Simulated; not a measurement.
# Mg-slab (1×1) on MoS2 (1×1), started at antiparallel, shifted by (2/3,1/3) (MoS2 trigonal-prismatic (1H); facing atoms over hollows or bridges; layers strained to one cell); the local minimum reached from a spacing of 2.9 Å, and another start can end elsewhere

Levels used, each named beside its values: PBE+D3(BJ) (plane waves to 420 eV, PAW); PBE (plane waves to 420 eV, PAW); r2SCAN (plane waves to 500 eV, PAW). Geometries and values that name no level are of the first. Spin–orbit coupling is left out; the runs are not spin-polarised. Its k-point mesh 15×15×1, Fermi–Dirac width 0.05 eV. A dipole correction is on.

The gap between facing atomic planes is 2.06 Å. The step of the vacuum level across the stack (top less bottom) is -1.00 eV and the in-plane strain of Mg-slab against the same thin slab relaxed alone is +2.1 %. The interaction energy of the frozen layers is -59.6 meV/Å². The interaction energy without the D3 term at this geometry is -11.7 meV/Å². The interaction energy at r2SCAN, without a dispersion term, at this geometry is -19.8 meV/Å² and the spacing and interaction energy when relaxed at plain PBE (a flat surface, so the spacing is loose) is 2.9 Å and -7.7 meV/Å². The work functions of the lower and upper faces is 4.65 and 3.65 eV. The estimate of the barrier from a rigid shift of the sheet's edges is withheld, since binding this strong or this close can mix the sheet's bands with the metal's. The work function of the free Mg-slab face is 3.79 eV. The electron barrier by the Schottky–Mott rule, from the layers frozen as in the stack is -0.29 eV.

```yaml
crystal:
  lattice:
    - [3.15398, 0.00000, 0.00000]
    - [-1.57699, 2.73143, 0.00000]
    - [0.00000, 0.00000, 31.70000]
  atoms:
    - { symbol: S, position: [0.66667, 0.33333, 0.29858] }
    - { symbol: Mo, position: [0.33333, 0.66667, 0.34792] }
    - { symbol: S, position: [0.66667, 0.33333, 0.39977] }
    - { symbol: Mg, position: [0.33333, 0.66667, 0.46464] }
    - { symbol: Mg, position: [0.00000, 0.00000, 0.54268] }
    - { symbol: Mg, position: [0.33333, 0.66667, 0.62208] }
    - { symbol: Mg, position: [0.00000, 0.00000, 0.70352] }
```
